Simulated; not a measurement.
Starting geometry of a relaxation of a model of amorphous Si21O42 on fcc Ir (111), as a machine-learned potential (CHGNet) left it. It is a model cell: composition and starting density were chosen by hand.

```yaml
crystal:
  lattice:
    - [8.21159, 0.00000, 0.00000]
    - [0.00000, 9.48193, 0.00000]
    - [0.00000, 0.00000, 21.22971]
  atoms:
    - { symbol: Ir, position: [0.00129, 0.15991, 0.01882] }
    - { symbol: Ir, position: [0.15863, 0.41898, 0.02209] }
    - { symbol: Ir, position: [0.01756, 0.67737, 0.02224] }
    - { symbol: Ir, position: [0.17002, 0.92405, 0.00813] }
    - { symbol: Ir, position: [0.33749, 0.17181, 0.01913] }
    - { symbol: Ir, position: [0.50409, 0.41537, 0.02171] }
    - { symbol: Ir, position: [0.33942, 0.65495, 0.01164] }
    - { symbol: Ir, position: [0.49699, 0.91575, 0.01812] }
    - { symbol: Ir, position: [0.66182, 0.16175, 0.00674] }
    - { symbol: Ir, position: [0.83115, 0.41337, 0.01917] }
    - { symbol: Ir, position: [0.66620, 0.67130, 0.01212] }
    - { symbol: Ir, position: [0.83304, 0.91670, 0.01588] }
    - { symbol: Ir, position: [0.17219, 0.07689, 0.11807] }
    - { symbol: Ir, position: [0.99430, 0.32984, 0.12079] }
    - { symbol: Ir, position: [0.17240, 0.57800, 0.12580] }
    - { symbol: Ir, position: [0.99480, 0.83949, 0.12139] }
    - { symbol: Ir, position: [0.50228, 0.07858, 0.12135] }
    - { symbol: Ir, position: [0.33207, 0.33094, 0.12216] }
    - { symbol: Ir, position: [0.50084, 0.58439, 0.12100] }
    - { symbol: Ir, position: [0.32198, 0.82588, 0.11399] }
    - { symbol: Ir, position: [0.82896, 0.08394, 0.12168] }
    - { symbol: Ir, position: [0.66136, 0.32521, 0.12122] }
    - { symbol: Ir, position: [0.83227, 0.58352, 0.11758] }
    - { symbol: Ir, position: [0.66461, 0.83164, 0.11876] }
    - { symbol: Ir, position: [0.00255, 0.00760, 0.22516] }
    - { symbol: Ir, position: [0.16292, 0.25202, 0.22409] }
    - { symbol: Ir, position: [0.99589, 0.50403, 0.22569] }
    - { symbol: Ir, position: [0.15900, 0.75741, 0.22628] }
    - { symbol: Ir, position: [0.33415, 0.00047, 0.22506] }
    - { symbol: Ir, position: [0.49739, 0.25298, 0.22766] }
    - { symbol: Ir, position: [0.33820, 0.50230, 0.23076] }
    - { symbol: Ir, position: [0.49370, 0.75623, 0.22253] }
    - { symbol: Ir, position: [0.66652, 0.00401, 0.23052] }
    - { symbol: Ir, position: [0.83289, 0.25426, 0.22778] }
    - { symbol: Ir, position: [0.66589, 0.49960, 0.22516] }
    - { symbol: Ir, position: [0.82729, 0.74881, 0.22324] }
    - { symbol: Ir, position: [0.99170, 0.16753, 0.33075] }
    - { symbol: Ir, position: [0.15741, 0.41287, 0.32622] }
    - { symbol: Ir, position: [0.99915, 0.66590, 0.32939] }
    - { symbol: Ir, position: [0.17000, 0.92644, 0.33165] }
    - { symbol: Ir, position: [0.32426, 0.17117, 0.32592] }
    - { symbol: Ir, position: [0.50033, 0.41761, 0.33450] }
    - { symbol: Ir, position: [0.32444, 0.67597, 0.32653] }
    - { symbol: Ir, position: [0.49633, 0.91302, 0.32855] }
    - { symbol: Ir, position: [0.66777, 0.17826, 0.32997] }
    - { symbol: Ir, position: [0.83066, 0.42572, 0.33171] }
    - { symbol: Ir, position: [0.65916, 0.67069, 0.32526] }
    - { symbol: Ir, position: [0.84855, 0.90808, 0.32452] }
    - { symbol: Si, position: [0.97516, 0.41757, 0.92121] }
    - { symbol: Si, position: [0.07002, 0.26217, 0.64395] }
    - { symbol: Si, position: [0.88006, 0.08276, 0.56199] }
    - { symbol: Si, position: [0.68009, 0.17169, 0.77824] }
    - { symbol: Si, position: [0.71220, 0.63330, 0.51363] }
    - { symbol: Si, position: [0.85519, 0.43958, 0.73250] }
    - { symbol: Si, position: [0.39759, 0.80547, 0.50681] }
    - { symbol: Si, position: [0.10268, 0.86968, 0.85304] }
    - { symbol: Si, position: [0.03710, 0.78302, 0.52783] }
    - { symbol: Si, position: [0.86252, 0.72912, 0.92765] }
    - { symbol: Si, position: [0.49417, 0.40946, 0.48356] }
    - { symbol: Si, position: [0.59441, 0.13199, 0.64781] }
    - { symbol: Si, position: [0.33497, 0.46804, 0.87679] }
    - { symbol: Si, position: [0.42972, 0.86834, 0.64235] }
    - { symbol: Si, position: [0.15432, 0.57845, 0.77773] }
    - { symbol: Si, position: [0.10362, 0.76890, 0.67070] }
    - { symbol: Si, position: [0.41570, 0.40462, 0.61832] }
    - { symbol: Si, position: [0.64500, 0.26160, 0.90483] }
    - { symbol: Si, position: [0.63489, 0.63694, 0.66129] }
    - { symbol: Si, position: [0.56615, 0.08851, 0.47501] }
    - { symbol: Si, position: [0.00543, 0.01655, 0.73980] }
    - { symbol: O, position: [0.68396, 0.46897, 0.49059] }
    - { symbol: O, position: [0.57905, 0.79679, 0.68147] }
    - { symbol: O, position: [0.20723, 0.77017, 0.48619] }
    - { symbol: O, position: [0.15044, 0.62046, 0.70363] }
    - { symbol: O, position: [0.55382, 0.12460, 0.72287] }
    - { symbol: O, position: [0.89064, 0.69575, 0.49219] }
    - { symbol: O, position: [0.62258, 0.03467, 0.40454] }
    - { symbol: O, position: [0.77634, 0.07346, 0.62856] }
    - { symbol: O, position: [0.83943, 0.07637, 0.76938] }
    - { symbol: O, position: [0.39268, 0.45974, 0.54618] }
    - { symbol: O, position: [0.96282, 0.86588, 0.70379] }
    - { symbol: O, position: [0.50905, 0.38562, 0.88748] }
    - { symbol: O, position: [0.90811, 0.85288, 0.87489] }
    - { symbol: O, position: [0.01278, 0.20907, 0.57336] }
    - { symbol: O, position: [0.71957, 0.33773, 0.76436] }
    - { symbol: O, position: [0.40365, 0.47286, 0.42222] }
    - { symbol: O, position: [0.31860, 0.49502, 0.80019] }
    - { symbol: O, position: [0.46359, 0.02585, 0.61635] }
    - { symbol: O, position: [0.56324, 0.28772, 0.61878] }
    - { symbol: O, position: [0.76943, 0.58745, 0.71225] }
    - { symbol: O, position: [0.21619, 0.91127, 0.91211] }
    - { symbol: O, position: [0.39971, 0.76926, 0.58137] }
    - { symbol: O, position: [0.14592, 0.72117, 0.81864] }
    - { symbol: O, position: [0.98384, 0.94675, 0.53876] }
    - { symbol: O, position: [0.42888, 0.97240, 0.49437] }
    - { symbol: O, position: [0.08770, 0.12966, 0.69194] }
    - { symbol: O, position: [0.16290, 0.37807, 0.89333] }
    - { symbol: O, position: [0.83803, 0.31122, 0.88723] }
    - { symbol: O, position: [0.34457, 0.61394, 0.91574] }
    - { symbol: O, position: [0.92908, 0.36960, 0.66822] }
    - { symbol: O, position: [0.47750, 0.53191, 0.66355] }
    - { symbol: O, position: [0.12565, 0.99261, 0.79964] }
    - { symbol: O, position: [0.71141, 0.63917, 0.59021] }
    - { symbol: O, position: [0.06255, 0.72192, 0.59875] }
    - { symbol: O, position: [0.74267, 0.10879, 0.50870] }
    - { symbol: O, position: [0.26193, 0.87110, 0.68092] }
    - { symbol: O, position: [0.60608, 0.14325, 0.84830] }
    - { symbol: O, position: [0.56071, 0.72269, 0.48049] }
    - { symbol: O, position: [0.91914, 0.57710, 0.89510] }
    - { symbol: O, position: [0.24621, 0.33774, 0.64199] }
    - { symbol: O, position: [0.47625, 0.23874, 0.47938] }
    - { symbol: O, position: [0.99922, 0.47082, 0.78274] }
```

Method: PBE, scalar-relativistic without spin-orbit coupling (plane waves to 420 eV, PAW). Sampling: a 2×2×1 Γ-centred mesh; Fermi-Dirac width 0.1 eV; no spin polarisation. The cell may change along c alone.

Cut-offs for bonds: Ir-Ir 3.10 Å, Ir-Si 2.77 Å, Ir-O 2.48 Å, Si-Si 2.60 Å, Si-O 1.92 Å, O-O 1.58 Å. Two cations that share two anions don't count as bonded, nor two that share one unless they lie closer than Ir-Ir 3.02 Å, Ir-Si 2.70 Å, Si-Si 2.38 Å.

Problem. What does the relaxation do?

Solution. The energy falls by 24 meV/atom in 16 steps, and the largest force component goes from 1.50 to 0.019 eV/Å. The run converged. The volume changes by +2.9 %, to 1701.6 Å³ (the energy change holds a step of up to some meV/atom where a fresh plane-wave basis is taken at the new cell). Stress components of up to 2.0 GPa stay. Mean coordination at one set of cut-offs (metal atoms count anions alone where O, N, F or Cl are present; crystal and film together): Ir 0.10 to 0.12, Si 4.10 to 4.00, O 2.02 to 2.05.

Problem. Which 12 atoms move most, and how (Å, apart from the cell's own change and a common shift)?

Solution. 
| atom | dx | dy | dz |
|---|---|---|---|
| O96 | -0.21 | 0.30 | 0.44 |
| O81 | -0.23 | -0.07 | 0.43 |
| O108 | -0.43 | 0.01 | -0.18 |
| Si49 | -0.39 | 0.10 | -0.07 |
| O86 | -0.13 | 0.02 | 0.36 |
| O85 | 0.30 | -0.13 | -0.15 |
| Si61 | -0.11 | 0.12 | 0.31 |
| O92 | -0.16 | -0.01 | 0.24 |
| O90 | -0.21 | 0.11 | 0.16 |
| O104 | 0.09 | -0.27 | -0.03 |
| Ir40 | -0.01 | -0.03 | -0.27 |
| O93 | 0.07 | -0.11 | 0.23 |
